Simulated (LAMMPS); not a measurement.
LAMMPS 22 Jul 2025, classical MD, Buckingham with full ionic charges: MgO, 1728 atoms.

| Item | Result |
|---|---|
| task | MD, nve |
| potential | Buckingham with full ionic charges |
| copies of the repeat unit | 6×6×6 |
| shape (slab and sphere leave vacuum in the box) | bulk |
| steps | 200 |
| timestep | 1 fs |
| neighbor skin | 2 Å |
| neigh_modify | every 1 delay 0 check yes |
| thermo | 50 |
| kspace_style | pppm |
| pair cutoff | 9 Å |
| newton | on (default) |
| atom_modify sort (bins of 2 Å where set) | 1000 (default) |
| comm_style | brick (default) |
| box | 25.3 × 25.3 × 25.3 Å |
| start | generated rock salt lattice, warmed in an untimed run |

All runs start from one configuration, warmed at this fixed volume for 1000 steps under a thermostat at 300 K. The reference run has a mean temperature of 295 K and a mean pressure of -0.4 GPa.

Differences are taken against the run with kspace_accuracy = 1e-08, kspace_modify order 7; no run here is proven converged. Single runs; times are not shown.

Settings tried, all else as in the reference:
- kspace_accuracy = 0.0001, kspace_modify order 4
- kspace_accuracy = 0.0001, kspace_modify order 3
- kspace_accuracy = 0.0001, kspace_modify diff ad (without order 7: the order is LAMMPS's default, 5)
- kspace_accuracy = 0.0001

Sort the settings: which keep to the reference within 0.10 meV/atom in energy, 1.0 meV/Å in forces on 48 atoms (largest component), and which don't?

No setting is clearly within it. Outside: kspace_accuracy = 0.0001; kspace_accuracy = 0.0001, kspace_modify order 4; kspace_accuracy = 0.0001, kspace_modify order 3; kspace_accuracy = 0.0001, kspace_modify diff ad.

```tsv
setting	k-space grid	energy against the reference	difference in forces on 48 atoms (largest component)
the reference	80×80×80	—	—
kspace_accuracy = 0.0001	20×20×20	+0.21 meV/atom	0.82 meV/Å
kspace_accuracy = 0.0001, kspace_modify order 4	36×36×36	+0.34 meV/atom	1.4 meV/Å
kspace_accuracy = 0.0001, kspace_modify order 3	72×72×72	+0.40 meV/atom	1.6 meV/Å
kspace_accuracy = 0.0001, kspace_modify diff ad	30×30×30	+0.47 meV/atom	1.9 meV/Å
```

Total energies are compared; such shifts often cancel in part in energy differences. Energies and forces are those of the first step; by LAMMPS's own estimate the reference reaches a relative force accuracy of 8e-07. The tolerance is a choice made for this comparison.
